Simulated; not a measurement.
Subject: the energy of configuration A over configuration B. The value is E(A) − E(B).

Cell A: a slab of HgTe (zinc blende, F-43m) cut along (110), 70 atoms, rectangular cell of 6.65 × 9.41 Å (62.6 Å²), symmetry P1 within 0.02 Å, 39.5 Å thick under 17 Å of vacuum, in-plane vectors held at the crystal's; planes from bottom to top: Te2 | Hg2 | Hg2Te2 × 14 | Hg | Te2 | HgH | S | CH | H2, its two faces unlike (dipole correction applied); added, foreign or displaced atoms, above the top plane and within the planes: two times Hg bound to 3 Te at 2.80–2.82 Å; CH3HgS bound through Hg to 1 Te at 2.69 Å; Hg bound to 3 Te at 2.78–2.84 Å; H bound to 1 Te at 1.68 Å; spin state with PBE: run without spin, k-point mesh 4×3×1.
```yaml
crystal:
  lattice:
    - [6.65263, 0.00000, 0.00000]
    - [0.00000, 9.40824, 0.00000]
    - [0.00000, 0.00000, 56.09947]
  atoms:
    - { symbol: Hg, position: [0.00075, 0.87308, 0.18151] }
    - { symbol: Hg, position: [0.43459, 0.12312, 0.15417] }
    - { symbol: Hg, position: [0.99262, 0.37281, 0.26794] }
    - { symbol: Hg, position: [0.48806, 0.62290, 0.22911] }
    - { symbol: Hg, position: [0.98840, 0.87236, 0.35264] }
    - { symbol: Hg, position: [0.48692, 0.12254, 0.31181] }
    - { symbol: Hg, position: [0.98682, 0.37195, 0.43681] }
    - { symbol: Hg, position: [0.48649, 0.62206, 0.39528] }
    - { symbol: Hg, position: [0.98651, 0.87157, 0.52070] }
    - { symbol: Hg, position: [0.48662, 0.12165, 0.47895] }
    - { symbol: Hg, position: [0.98729, 0.37282, 0.60488] }
    - { symbol: Hg, position: [0.48895, 0.62068, 0.56296] }
    - { symbol: Hg, position: [0.99330, 0.87787, 0.68870] }
    - { symbol: Hg, position: [0.49284, 0.11909, 0.64639] }
    - { symbol: Hg, position: [0.00829, 0.47602, 0.78494] }
    - { symbol: Hg, position: [0.50785, 0.58656, 0.72988] }
    - { symbol: Te, position: [0.23542, 0.37311, 0.13939] }
    - { symbol: Te, position: [0.75069, 0.12306, 0.18719] }
    - { symbol: Te, position: [0.23842, 0.87290, 0.22604] }
    - { symbol: Te, position: [0.74145, 0.62278, 0.27009] }
    - { symbol: Te, position: [0.23701, 0.37254, 0.31075] }
    - { symbol: Te, position: [0.73773, 0.12237, 0.35343] }
    - { symbol: Te, position: [0.23617, 0.87206, 0.39486] }
    - { symbol: Te, position: [0.73631, 0.62192, 0.43710] }
    - { symbol: Te, position: [0.23606, 0.37160, 0.47880] }
    - { symbol: Te, position: [0.73660, 0.12175, 0.52077] }
    - { symbol: Te, position: [0.23780, 0.87088, 0.56248] }
    - { symbol: Te, position: [0.73653, 0.62201, 0.60497] }
    - { symbol: Te, position: [0.24074, 0.36963, 0.64650] }
    - { symbol: Te, position: [0.73979, 0.12510, 0.68838] }
    - { symbol: Te, position: [0.26175, 0.86395, 0.72907] }
    - { symbol: Te, position: [0.69420, 0.64879, 0.77611] }
    - { symbol: Hg, position: [0.00076, 0.37308, 0.18151] }
    - { symbol: Hg, position: [0.43460, 0.62312, 0.15417] }
    - { symbol: Hg, position: [0.99264, 0.87280, 0.26793] }
    - { symbol: Hg, position: [0.48805, 0.12290, 0.22911] }
    - { symbol: Hg, position: [0.98850, 0.37238, 0.35265] }
    - { symbol: Hg, position: [0.48691, 0.62253, 0.31182] }
    - { symbol: Hg, position: [0.98699, 0.87183, 0.43677] }
    - { symbol: Hg, position: [0.48632, 0.12210, 0.39524] }
    - { symbol: Hg, position: [0.98788, 0.37157, 0.52084] }
    - { symbol: Hg, position: [0.48631, 0.62160, 0.47903] }
    - { symbol: Hg, position: [0.98971, 0.87078, 0.60440] }
    - { symbol: Hg, position: [0.48686, 0.12158, 0.56272] }
    - { symbol: Hg, position: [0.00802, 0.37089, 0.68947] }
    - { symbol: Hg, position: [0.48885, 0.62041, 0.64742] }
    - { symbol: Hg, position: [0.93216, 0.87131, 0.75938] }
    - { symbol: Hg, position: [0.47848, 0.13193, 0.72955] }
    - { symbol: Te, position: [0.23543, 0.87310, 0.13939] }
    - { symbol: Te, position: [0.75069, 0.62306, 0.18719] }
    - { symbol: Te, position: [0.23841, 0.37290, 0.22604] }
    - { symbol: Te, position: [0.74146, 0.12278, 0.27008] }
    - { symbol: Te, position: [0.23702, 0.87254, 0.31075] }
    - { symbol: Te, position: [0.73771, 0.62234, 0.35344] }
    - { symbol: Te, position: [0.23610, 0.37212, 0.39489] }
    - { symbol: Te, position: [0.73648, 0.12186, 0.43703] }
    - { symbol: Te, position: [0.23610, 0.87169, 0.47877] }
    - { symbol: Te, position: [0.73661, 0.62133, 0.52085] }
    - { symbol: Te, position: [0.23661, 0.37154, 0.56279] }
    - { symbol: Te, position: [0.73925, 0.12117, 0.60436] }
    - { symbol: Te, position: [0.23834, 0.87090, 0.64638] }
    - { symbol: Te, position: [0.74779, 0.62093, 0.68851] }
    - { symbol: Te, position: [0.21655, 0.36939, 0.73360] }
    - { symbol: Te, position: [0.76395, 0.14267, 0.76951] }
    - { symbol: S, position: [0.28823, 0.36069, 0.80364] }
    - { symbol: C, position: [0.30654, 0.45234, 0.83237] }
    - { symbol: H, position: [0.34253, 0.56523, 0.83012] }
    - { symbol: H, position: [0.16891, 0.44048, 0.84292] }
    - { symbol: H, position: [0.43055, 0.40108, 0.84198] }
    - { symbol: H, position: [0.59564, 0.07951, 0.78908] }
```

Cell B: a slab of HgTe (zinc blende, F-43m) cut along (110), 70 atoms, rectangular cell of 6.65 × 9.41 Å (62.6 Å²), symmetry P1 within 0.02 Å, 39.1 Å thick under 17 Å of vacuum, in-plane vectors held at the crystal's; planes from bottom to top: Te2 | Hg2 | Hg2Te2 × 14 | Hg2 | Te2 | H2S | CH | H, its two faces unlike (dipole correction applied); added, foreign or displaced atoms, above the top plane and within the planes: two times Hg bound to 3 Te at 2.80–2.82 Å; Hg bound to 3 Te at 2.80–2.83 Å; CH4S with no bond to the solid, its nearest contact S···Hg 3.03 Å; spin state with PBE: run without spin, k-point mesh 4×3×1.
```yaml
crystal:
  lattice:
    - [6.65263, 0.00000, 0.00000]
    - [0.00000, 9.40824, 0.00000]
    - [0.00000, 0.00000, 56.43312]
  atoms:
    - { symbol: Hg, position: [0.99898, 0.86945, 0.18179] }
    - { symbol: Hg, position: [0.43291, 0.11946, 0.15464] }
    - { symbol: Hg, position: [0.99102, 0.36935, 0.26769] }
    - { symbol: Hg, position: [0.48639, 0.61939, 0.22915] }
    - { symbol: Hg, position: [0.98674, 0.86919, 0.35188] }
    - { symbol: Hg, position: [0.48530, 0.11926, 0.31135] }
    - { symbol: Hg, position: [0.98490, 0.36898, 0.43548] }
    - { symbol: Hg, position: [0.48472, 0.61907, 0.39433] }
    - { symbol: Hg, position: [0.98458, 0.86869, 0.51883] }
    - { symbol: Hg, position: [0.48458, 0.11884, 0.47761] }
    - { symbol: Hg, position: [0.98543, 0.36840, 0.60194] }
    - { symbol: Hg, position: [0.48594, 0.61852, 0.56117] }
    - { symbol: Hg, position: [0.98841, 0.86698, 0.68446] }
    - { symbol: Hg, position: [0.48951, 0.11831, 0.64511] }
    - { symbol: Hg, position: [0.95182, 0.36510, 0.76203] }
    - { symbol: Hg, position: [0.50135, 0.61453, 0.73103] }
    - { symbol: Te, position: [0.23381, 0.36946, 0.13993] }
    - { symbol: Te, position: [0.74902, 0.11944, 0.18746] }
    - { symbol: Te, position: [0.23682, 0.86939, 0.22605] }
    - { symbol: Te, position: [0.73988, 0.61934, 0.26987] }
    - { symbol: Te, position: [0.23543, 0.36926, 0.31026] }
    - { symbol: Te, position: [0.73606, 0.11918, 0.35273] }
    - { symbol: Te, position: [0.23449, 0.86908, 0.39387] }
    - { symbol: Te, position: [0.73448, 0.61897, 0.43590] }
    - { symbol: Te, position: [0.23427, 0.36886, 0.47724] }
    - { symbol: Te, position: [0.73427, 0.11870, 0.51920] }
    - { symbol: Te, position: [0.23536, 0.86856, 0.56045] }
    - { symbol: Te, position: [0.73496, 0.61827, 0.60278] }
    - { symbol: Te, position: [0.23826, 0.36819, 0.64350] }
    - { symbol: Te, position: [0.73783, 0.11764, 0.68661] }
    - { symbol: Te, position: [0.24985, 0.86736, 0.72589] }
    - { symbol: Te, position: [0.73587, 0.61815, 0.77299] }
    - { symbol: Hg, position: [0.99897, 0.36945, 0.18179] }
    - { symbol: Hg, position: [0.43291, 0.61946, 0.15464] }
    - { symbol: Hg, position: [0.99101, 0.86935, 0.26769] }
    - { symbol: Hg, position: [0.48639, 0.11939, 0.22915] }
    - { symbol: Hg, position: [0.98672, 0.36919, 0.35188] }
    - { symbol: Hg, position: [0.48530, 0.61926, 0.31136] }
    - { symbol: Hg, position: [0.98482, 0.86898, 0.43547] }
    - { symbol: Hg, position: [0.48473, 0.11908, 0.39432] }
    - { symbol: Hg, position: [0.98443, 0.36877, 0.51883] }
    - { symbol: Hg, position: [0.48466, 0.61885, 0.47762] }
    - { symbol: Hg, position: [0.98453, 0.86842, 0.60186] }
    - { symbol: Hg, position: [0.48599, 0.11860, 0.56111] }
    - { symbol: Hg, position: [0.98573, 0.36904, 0.68449] }
    - { symbol: Hg, position: [0.48931, 0.61814, 0.64515] }
    - { symbol: Hg, position: [0.93246, 0.86963, 0.75836] }
    - { symbol: Hg, position: [0.50001, 0.12067, 0.73015] }
    - { symbol: Te, position: [0.23381, 0.86946, 0.13993] }
    - { symbol: Te, position: [0.74902, 0.61944, 0.18746] }
    - { symbol: Te, position: [0.23681, 0.36939, 0.22605] }
    - { symbol: Te, position: [0.73988, 0.11935, 0.26987] }
    - { symbol: Te, position: [0.23543, 0.86926, 0.31026] }
    - { symbol: Te, position: [0.73605, 0.61919, 0.35273] }
    - { symbol: Te, position: [0.23448, 0.36908, 0.39387] }
    - { symbol: Te, position: [0.73448, 0.11899, 0.43589] }
    - { symbol: Te, position: [0.23427, 0.86883, 0.47723] }
    - { symbol: Te, position: [0.73416, 0.61875, 0.51923] }
    - { symbol: Te, position: [0.23532, 0.36856, 0.56045] }
    - { symbol: Te, position: [0.73489, 0.11854, 0.60272] }
    - { symbol: Te, position: [0.23852, 0.86824, 0.64335] }
    - { symbol: Te, position: [0.73534, 0.61839, 0.68687] }
    - { symbol: Te, position: [0.24519, 0.36811, 0.72607] }
    - { symbol: Te, position: [0.72506, 0.11710, 0.77269] }
    - { symbol: S, position: [0.18777, 0.32908, 0.80751] }
    - { symbol: C, position: [0.25945, 0.50612, 0.81741] }
    - { symbol: H, position: [0.33383, 0.56547, 0.80320] }
    - { symbol: H, position: [0.11945, 0.56016, 0.82227] }
    - { symbol: H, position: [0.35753, 0.49942, 0.83295] }
    - { symbol: H, position: [0.36739, 0.28988, 0.79806] }
```

Computed with an electronic-structure code (plane waves, PAW), the program's default PAW set, cutoff 420 eV, 500 eV for r2SCAN. The structures are at rest with PBE, within the held lattices; other levels are single points on them. Neutral cells; Fermi-Dirac smearing of at most 0.05 eV in the solids, energies taken to zero width. The lattices are those relaxed with PBE, so at other levels the solids can be strained, which adds to the spread. Larger cells are relaxed on a coarser mesh till forces fall under 0.03 eV/Å, which some starts already meet. A dispersion term (D3(BJ), or D4 for r2SCAN) was computed beside these levels and is taken off wherever the name lacks it. The PAW files were made for PBE and serve at the other functionals too. Space groups of crystals are read within 0.01 Å. Static lattices, no vibrational contributions. The structures are the rest points that the relaxations reached, not proven lowest. The runs are scalar-relativistic, without spin-orbit coupling. Values are for these cell sizes.

Q: Estimate the value that PBE returns for this input.

A: 0.72 eV for A less B, so B lies lower.

Q: How does the value move with the functional?

A: 
```csv
Functional,value (eV),less PBE
r2SCAN,0.72,0.00
```

The levels shown span only 0.00 eV, too little to tell them apart.

The program is an electronic-structure code.
